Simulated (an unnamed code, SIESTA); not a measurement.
Code comparison for MoSi2 (P1, 3 atoms in the cell)

Self-consistent single point.

```
CELL_PARAMETERS angstrom
     -1.60500     1.60500     3.92500
      1.60500    -1.60500     3.92500
      1.60500     1.60500    -3.92500
ATOMIC_POSITIONS crystal
  Si 0.65498 0.67219 0.00563
  Si 0.34358 0.34846 0.02831
  Mo 0.00144 0.97936 0.96605
```

Shared settings, as the unnamed code writes them: kpoints.mp_grid.grid = 5 5 7; magnetization.spin_orbit = true; scf.occupations.method = fermi_dirac; scf.occupations.width = 0.1 eV. Potentials and cutoffs stand in the table.

| code | model | pressure (GPa) | largest force (eV/Å) | cutoff |
|---|---|---|---|---|
| unnamed code | PBE with spin-orbit coupling, default PAW files | 3.66 | 1.702 | default |
| SIESTA | GGA PBE with spin-orbit coupling, numerical atomic orbitals DZP, PseudoDojo PBE fully relativistic norm-conserving potentials (rewritten from UPF to PSML) | – | 1.733 | grid 400 Ry |

Size of the force on each atom (eV/Å): Sizes of forces hide their directions.

| code | Si1 | Si2 | Mo3 |
|---|---|---|---|
| unnamed code | 1.019 | 0.787 | 1.702 |
| SIESTA | 1.069 | 0.774 | 1.733 |

A dash marks a value that a program does not give, or that is left out as unsure.

The spread over the programs that give each value: largest force within 0.031 eV/Å.

SIESTA uses small atom-centred bases, whose incompleteness enters pressures, forces and empty levels differently from a plane-wave cutoff.

The starting cell has typed, rounded lattice constants, without a prior relaxation at this level. Its atoms were displaced at random from the sites of space group no. 139.

Left out of this page: Elk (not drawn, or without a comparable value).

Keys are those of the unnamed code.
